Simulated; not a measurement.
# ZnS: point defects

Base system: a 16-atom supercell of ZnS in the zinc blende structure (space group F-43m, No. 216; a = 5.389 Å) at its relaxed geometry.

One neutral defect a cell, atoms relaxed at fixed cell.

Level of theory: r2SCAN, no spin-orbit coupling.

```tsv
case	pressure	largest displacement of a host atom from its site in the perfect cell
perfect supercell	0.0 GPa	–
S on a Zn site (antisite), symmetric start	2.6 GPa	0.17 Å
H interstitial (started 2.33 Å from the nearest host atom)	0.8 GPa	0.02 Å
Zn vacancy, symmetric start	-0.9 GPa	0.04 Å
```

Other magnetic orders, which the real material may have, were not ruled out. In so small a cell the defect repeats every few ångströms: this is an ordered compound, not a dilute defect. The mesh was chosen for an insulator and is coarse for the gapless case. Defects with a symmetric start kept the site's symmetry and may sit on a saddle; the others started slightly shaken. Seeded moments were not kept for S on a Zn site (antisite).
